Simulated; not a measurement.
Input and output of a self-consistent single point for CaBr₂ (Pnnm, 6 atoms in the cell) (unnamed code).

Method of the run: LDA (PW92), PAW files made with PBE (plane waves; the unnamed code).

```
CELL_PARAMETERS angstrom
      6.65497     0.00000     0.00000
      0.00000     6.90553     0.00000
      0.00000     0.00000     4.36577
ATOMIC_POSITIONS crystal
  Ca 0.00000 0.00000 0.00000
  Ca 0.50000 0.50000 0.50000
  Br 0.27545 0.32747 0.00000
  Br 0.72455 0.67253 0.00000
  Br 0.77545 0.17253 0.50000
  Br 0.22455 0.82747 0.50000
```

Reference input (self-consistent single point, DFT, PBEsol, plane waves, PAW files made with PBE): kpoints.mp_grid.grid = 2 2 3; hamiltonian.xc = pbesol; hamiltonian.pseudopotentials = {kind: paw} (the program's default PAW files); scf.occupations.method = fixed. This run's input differs from it in these lines:

Unnamed-code input:
```diff
@@ -17,3 +17,3 @@
 hamiltonian:
-  xc: pbesol
+  xc: lda
   pseudopotentials:
```

Output (repeated stretches shortened):

```
SCF iter   1: F=—  HF=-14336.246730 eV  |F-HF|=—  |Δ(HF+E_count)|=         —  Δρ=4.88e-2  dr2=1.02e1  ethr=3.10e-3  ⟨swp⟩=6.9  Hψ=1032  notcnv=0  defer=24
all-band conjugate gradients solve this SCF's bands
preconditioner: auto → Resta (q_TF=auto, 2.150 Å⁻¹)
SCF iter   2: F=—  HF=-14333.220390 eV  |F-HF|=—  |Δ(HF+E_count)|=    3.03e0  Δρ=1.39e-2  dr2=9.52e-1  ethr=3.10e-3  ⟨swp⟩=3.5  Hψ=634  notcnv=0  defer=24
   [... lines left out ...]
SCF iter   5: F=—  HF=-14332.802874 eV  |F-HF|=—  |Δ(HF+E_count)|=   3.57e-4  Δρ=3.04e-4  dr2=3.76e-4  ethr=9.87e-6  ⟨swp⟩=3.5  Hψ=472  notcnv=0  defer=32
SCF iter   6: F=—  HF=-14332.803033 eV  |F-HF|=—  |Δ(HF+E_count)|=   1.60e-4  Δρ=6.95e-5  dr2=2.00e-5  ethr=7.82e-7  ⟨swp⟩=2.8  Hψ=347  notcnv=0  defer=32
SCF iter   7: F=—  HF=-14332.803041 eV  |F-HF|=—  |Δ(HF+E_count)|=   7.66e-6  Δρ=1.69e-5  dr2=1.05e-6  ethr=4.17e-8  ⟨swp⟩=2.0  Hψ=324  notcnv=0  defer=29
SCF iter   8: F=-14332.803042 eV  HF=-14332.803042 eV  |F-HF|=4.27e-8  |Δ(HF+E_count)|=   5.67e-7  Δρ=4.70e-6  dr2=8.25e-8  ethr=2.08e-10  ⟨swp⟩=15.9  Hψ=1643  notcnv=0
SCF 1 converged in 8 iterations: F = -14332.803042 eV  dr2 = 8.25e-8
Free energy (F): -14332.803042 eV
Internal energy: -14332.803042 eV  (E = F + TS)
E sigma→0 (E₀):  -14332.803042 eV
Fermi energy:    1.766814 eV
--- Forces (eV/Å), atoms counted from 1 ---
  atom   1  Ca     0.00000000     0.00000000     0.00000000
  atom   2  Ca     0.00000000     0.00000000     0.00000000
  atom   3  Br     0.07848540     0.04010978    -0.00000000
  atom   4  Br    -0.07848540    -0.04010978     0.00000000
  atom   5  Br     0.07848540    -0.04010978    -0.00000000
  atom   6  Br    -0.07848540     0.04010978     0.00000000
--- Stress (GPa, compression-positive) ---
       -2.370326      -0.000000       0.000000
       -0.000000      -2.333652       0.000000
        0.000000       0.000000      -2.608217
  P = ⅓ Tr σ = -2.4374 GPa (-24.374 kbar)
  The stress holds the Pulay correction. Without it, at fixed plane waves, as pw.x and ABINIT print it: P = -2.4516 GPa
```

The run converged in 8 iterations. Against the reference run the pressure goes from -0.93 to -2.44 GPa, the largest force goes from 0.057 to 0.088 eV/Å and the gap on the mesh goes from 4.459 to 4.263 eV.

The starting cell comes from a database of computed structures (which also holds hypothetical and non-ambient phases and stackings), without a prior relaxation at this level. The unnamed code's pressure includes its estimate of the finite-basis (Pulay) stress.
